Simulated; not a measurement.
**Worked sum: formation energy of Sr3SbN (anti-perovskite, Pm-3m) from the elements**

We look at the formation energy of Sr3SbN (anti-perovskite, Pm-3m) from the elements. Reaction: Sb (R-3m) + 3 Sr (fcc) + 1/2 N2 (gas) → Sr3SbN (anti-perovskite). Negative: the products are lower in energy. The value is per atom of the solid.

Sr3SbN (anti-perovskite, Pm-3m), 5 atoms in the cell; this is a cell whose start was taken from, or built on, an entry of a structure database, and that this text hasn't matched to a measured one. Conventional cell: a = b = c = 5.1414 Å, α = β = γ = 90.00°.

Setting: static, neutral cells (PAW) whose structures rest at the PBE+D3(BJ) level. The program runs with its default PAW set. Other levels take these structures. The lattices are those relaxed with PBE+D3(BJ), so at other levels the solids can be strained, which adds to the spread. Spin-orbit coupling is left out.

Total energies of the cells in eV, at zero smearing width. They compare only within one column; the weights balance every element.

| cell | atoms | weight | PBE+D3(BJ) | LDA |
|---|---|---|---|---|
| Sr3SbN (anti-perovskite) | 5 | +2 | -17507.31408 | -17047.88470 |
| Sb (R-3m) | 2 | −1 | -12969.90801 | -12671.63766 |
| Sr (fcc) | 1 | −6 | -3544.42216 | -3444.30456 |
| N2 (gas) | 2 | −1 | -768.03814 | -747.14618 |

PBE+D3(BJ): 2 × (-17507.31408) − (-12969.90801) − 6 × (-3544.42216) − (-768.03814) = -10.149 eV; dividing by 10 atoms gives -1.01 eV/atom.

LDA: 2 × (-17047.88470) − (-12671.63766) − 6 × (-3444.30456) − (-747.14618) = -11.158 eV; dividing by 10 atoms gives -1.12 eV/atom.

What follows from the PBE+D3(BJ) value: A formula unit of Sr3SbN has 5 atoms, so it forms with -1.0149 × 5 = -5.074 eV, or -489.6 kJ/mol at 96.485 kJ/mol per eV.
